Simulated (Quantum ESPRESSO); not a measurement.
**Short convergence ladders for TlBr (Pm-3m, 2 atoms in the cell)**

```xyz
2
Lattice="4.0020 0.0000 0.0000 0.0000 4.0020 0.0000 0.0000 0.0000 4.0020" Properties=species:S:1:pos:R:3 pbc="T T T"
Tl     0.0000     0.0000     0.0000
Br     2.0010     2.0010     2.0010
```

Base method: LDA (PZ), GBRV 1.5 ultrasoft (LDA) pseudopotentials (plane waves; Quantum ESPRESSO).

Base settings: ecutwfc = 40 Ry; ecutrho = 200 Ry; occupations = smearing; smearing = fermi-dirac; degauss = 0.000734986 Ry; potentials = {Tl: tl_lda_v1.2.uspp.F.UPF, Br: br_lda_v1.4.uspp.F.UPF}; K_POINTS = automatic 6 6 6 0 0 0; conv_thr = 1e-09 Ry; mixing_beta = 0.5.

Core times come from one kind of shared machine, to one figure; runs under 30 s give none.

**Born charges and the dielectric constant against the mesh**

The atoms sit on their cubic sites, held there by symmetry. On the 4 4 4 mesh the optical mode at the zone centre is imaginary (about 31i cm⁻¹), so in this stretched cell the cubic structure is not a minimum on that mesh.

In this ladder: occupations = fixed; smearing = default; degauss = default; nbnd = 16; ph.x.tr2_ph = 1e-14; ph.x.fildyn = dyn.G; ph.x.epsil = true; dynmat.x.fildyn = dyn.G; dynmat.x.asr = crystal.

Only quantities that move along the ladder and can be compared are tabulated.

```csv
K_POINTS,largest Born charge (mean of the diagonal) (e),mean ε∞,core time / last (rough)
automatic 2 2 2 0 0 0,3.202,26.322,0.09
automatic 3 3 3 0 0 0,2.069,5.671,0.09
automatic 4 4 4 0 0 0,2.123,7.572,0.2
automatic 10 10 10 0 0 0,2.078,6.245,0.6
automatic 12 12 12 0 0 0,2.078,6.239,1
```

Coarsest K_POINTS that holds the largest Born charge (mean of the diagonal) within 0.005 e of the last step, with all finer ones: automatic 10 10 10 0 0 0; the step before is off by 0.045 e.

Coarsest K_POINTS that holds the mean ε∞ within 0.02 of the last step, with all finer ones: automatic 10 10 10 0 0 0; the step before is off by 1.3.

**The force threshold of a relaxation**

On TlBr (P4mm, 2 atoms in the cell): one atom moved by 0.15 angstrom.

In this ladder: calculation = relax; tprnfor = default; tstress = default.

The mesh stays at the base's, so the ladder's end is converged at best in this setting alone.

Only quantities that move along the ladder and can be compared are tabulated.

| forc_conv_thr | free energy less the last step's (meV/atom) | largest force left (eV/Å) | relaxation steps |
|---|---|---|---|
| 0.0078 Ry/bohr | 0.68 | 0.0140 | 0 |
| 0.0019 Ry/bohr | 0.68 | 0.0140 | 0 |
| 0.00078 Ry/bohr | 0.68 | 0.0140 | 0 |
| 0.00019 Ry/bohr | 0.04 | 0.0044 | 17 |
| 3.9e-05 Ry/bohr | 0.00 | 0.0003 | 19 |

Coarsest forc_conv_thr that holds the free energy within 0.5 meV/atom of the last step, with all finer ones: 0.00019 Ry/bohr; the step before is off by 0.68 meV/atom.

Coarsest forc_conv_thr that holds the largest force left within 0.01 eV/Å of the last step, with all finer ones: 0.00019 Ry/bohr; the step before is off by 0.014 eV/Å.

Two neighbours can agree and both be off: 0.0078 Ry/bohr and 0.0019 Ry/bohr differ by 0.00 meV/atom in the free energy, yet lie about 0.68 meV/atom from the last step.

**The dielectric constant against shifted meshes**

In this ladder: occupations = fixed; smearing = default; degauss = default; nbnd = 16; ph.x.tr2_ph = 1e-14; ph.x.trans = false; ph.x.epsil = true; ph.x.zeu = true.

Only quantities that move along the ladder and can be compared are tabulated.

```tsv
K_POINTS	largest Born charge (mean of the diagonal) (e)	mean ε∞
automatic 2 2 2 1 1 1	1.468	4.637
automatic 4 4 4 1 1 1	2.040	6.040
automatic 6 6 6 1 1 1	2.077	6.207
automatic 15 15 15 1 1 1	2.079	6.237
```

Coarsest K_POINTS that holds the mean ε∞ within 0.5 of the last step, with all finer ones: automatic 4 4 4 1 1 1; the step before is off by 1.6.

Coarsest K_POINTS that holds the largest Born charge (mean of the diagonal) within 0.01 e of the last step, with all finer ones: automatic 6 6 6 1 1 1; the step before is off by 0.039 e.

On the base run: the starting cell has typed, rounded lattice constants, without a prior relaxation at this level. Its lattice was rescaled by up to half a per cent. In the base run, with a pressure of about -4 GPa the cell is away from its equilibrium volume at this level.
